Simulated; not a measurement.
In a bare W wire along [111], 7 atoms a period, spin-degenerate bands cross the Fermi level 12 times between Γ and the zone edge.

Level of theory: PBE (plane waves to 420 eV, PAW). Mesh 1×1×22. No spin polarisation, so a magnetic state wasn't tested. Isolated but for its images some 11 Å away. An idealised model, cut from the bulk lattice. It keeps the symmetry and period of its start, so it need not be a minimum against all distortions. Values not marked SOC lack spin–orbit coupling.

Q: What are the conductance and the two-terminal resistance of a perfect, endless piece?

A: Each crossing on the half of the zone with k > 0 has a partner at −k, so it gives one mode in each direction. Counting spin there are 24 modes, each carrying e²/h = 38.74 μS. G = 24 × 38.74 = 929.8 μS and R = 1/G = 1.08 kΩ, whatever the length. Scattering by phonons, roughness and contacts can only raise R.
